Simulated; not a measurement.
## ZnO, response to strain

Base system: ZnO in the wurtzite structure (space group P6_3mc, No. 186; a = 3.279 Å, c = 5.294 Å). Axes: x lies along a and z along c of the hexagonal cell.

Strains are applied to the cell and any free atomic positions relax.

Method: PBE (plane waves to 420 eV, PAW, no spin-orbit coupling).

Notes on the quantities. energy relative to the base: free energy F; pressure: mean of the normal stresses, compression positive.

| variant | energy relative to the base | pressure | volume per atom |
|---|---|---|---|
| base | 0 meV/atom | 0.00 GPa | 12.33 Å³ |
| uniaxial strain ε_xx = −3.00 % | +6.7 meV/atom | 4.10 GPa | 11.96 Å³ |
| uniaxial strain ε_xx = −2.40 % | +4.2 meV/atom | 3.25 GPa | 12.03 Å³ |
| uniaxial strain ε_xx = −1.80 % | +2.4 meV/atom | 2.41 GPa | 12.10 Å³ |
| uniaxial strain ε_xx = −1.20 % | +1.0 meV/atom | 1.59 GPa | 12.18 Å³ |
| uniaxial strain ε_xx = −0.60 % | +0.3 meV/atom | 0.78 GPa | 12.25 Å³ |

Stability against distortions was not tested.

The program is a first-principles code.
